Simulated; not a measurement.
## CsSnBr3, carrier doping

The parent structure is CsSnBr3 in the cubic perovskite structure (space group Pm-3m, No. 221; a = 5.8288 Å).

Carriers are added at fixed cell with a uniform background; the Fermi–Dirac width is that of 300 K.

The values are results of r2SCAN, no spin-orbit coupling, not measurements.

Notes on the quantities. Fermi level from band edge: Fermi level relative to the doped band's edge (positive inside the band; to 0.05 eV).

```csv
electron density (10^21 cm⁻³),Fermi level from band edge (eV)
2,0.55
3,0.70
5,?
7,1.10
```

Problem. Fit E_F = C n^s, fitted as a line in log–log form (a parabolic band gives s = 2/3) to the rows shown and predict the withheld row.

Solution. Least squares on the printed values gives C = 0.38 eV, s = 0.55 (largest residual 0.01 eV); this predicts 0.92 eV, and the run gives 0.95 eV, in agreement.

Carriers are added with a uniform compensating background; total energy and stress of such cells depend on the potential's zero and are not compared; many-body gap narrowing is missing at this level. Stability against distortions was not tested. Many cubic perovskites are stable only at high temperature; tilts and polar distortions were not tested.
